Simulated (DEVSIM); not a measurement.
Device: Au/Ta2O5/n-In0.53Ga0.47As capacitor, at 300 K.

```
layer (left to right)        material  thickness (nm)  Nd (cm⁻³)
---------------------  --------------  --------------  ---------
1                               Ta2O5            2.80          -
2                      In0.53Ga0.47As            6300     8.1e15
```

Metal gate on the left, work function 5.1 eV. Fixed charge at the semiconductor interface -5.9e11 cm⁻² (in units of +e); no interface traps.

Constants are typed, rounded textbook-type inputs, not results; the design itself was drawn at random and stands for no fabricated device. Values at 300 K.

```csv
parameter,Ta2O5,In0.53Ga0.47As
gap (eV),4.4,0.74
affinity (eV),3.3,4.51
permittivity,24,13.9
Nc (cm⁻³),-,2.1e17
Nv (cm⁻³),-,7.7e18
```

Model (solved in DEVSIM): 1D Poisson equation in equilibrium, Boltzmann statistics, complete ionisation; no quantum confinement or tunnelling. Metal contacts follow the ideal Schottky-Mott rule: no Fermi-level pinning, no interface dipoles.

Q: Give the band bending (positive: bands bend down) and minority sheet density.

A: 
```json
[
 {"Vg (V)": "-0.15", "ψs (V)": "-0.640", "minority carriers (cm⁻²)": "1.1e12"},
 {"Vg (V)": "0", "ψs (V)": "-0.513", "minority carriers (cm⁻²)": "2.4e10"},
 {"Vg (V)": "0.15", "ψs (V)": "-0.364", "minority carriers (cm⁻²)": "< 1e8"},
 {"Vg (V)": "0.3", "ψs (V)": "-0.215", "minority carriers (cm⁻²)": "< 1e8"},
 {"Vg (V)": "0.45", "ψs (V)": "-0.067", "minority carriers (cm⁻²)": "< 1e8"},
 {"Vg (V)": "0.6", "ψs (V)": "0.077", "minority carriers (cm⁻²)": "< 1e8"}
]
```
